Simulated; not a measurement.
V_Si+V_N in beta Si3N4 (the name describes the start): one set of geometries, relaxed with PBE, evaluated (PAW, plane waves to 420 eV, 500 eV under r2SCAN) with PBE, r2SCAN.

Details: 84-site cell; 2×2×2 shifted k-points; start: the Si(1) site; N(3) 1.75 Å away; charged states image-corrected; finite-size errors of tenths of an eV; relaxed from one start, so a lower configuration may exist; flagged in the runs: a host whose relaxation on this sampling wasn't shown to rest, a strain field that reaches the edge of the cell.

```json
[
 {"quantity": "host gap (eV)", "PBE": "4.25", "r2SCAN": "…"},
 {"quantity": "ε(0/−1) above the VBM (eV)", "PBE": "0.35", "r2SCAN": "…"},
 {"quantity": "neutral formation energy against N2 molecule in a box, silicon (eV)", "PBE": "11.95", "r2SCAN": "…"},
 {"quantity": "largest moment on one atom at charge 0 (μB)", "PBE": "0.52", "r2SCAN": "…"},
 {"quantity": "largest moment on one atom at charge −1 (μB)", "PBE": "0.38", "r2SCAN": "…"}
]
```

**Question.** Given the lower rungs, what does r2SCAN give?

**Answer.** 
- host gap (eV), r2SCAN: 4.90
- ε(0/−1) above the VBM (eV), r2SCAN: 0.78
- neutral formation energy against N2 molecule in a box, silicon (eV), r2SCAN: 12.93
- largest moment on one atom at charge 0 (μB), r2SCAN: 0.56
- largest moment on one atom at charge −1 (μB), r2SCAN: 0.44

The program is a quantum-chemistry and plane-wave code.
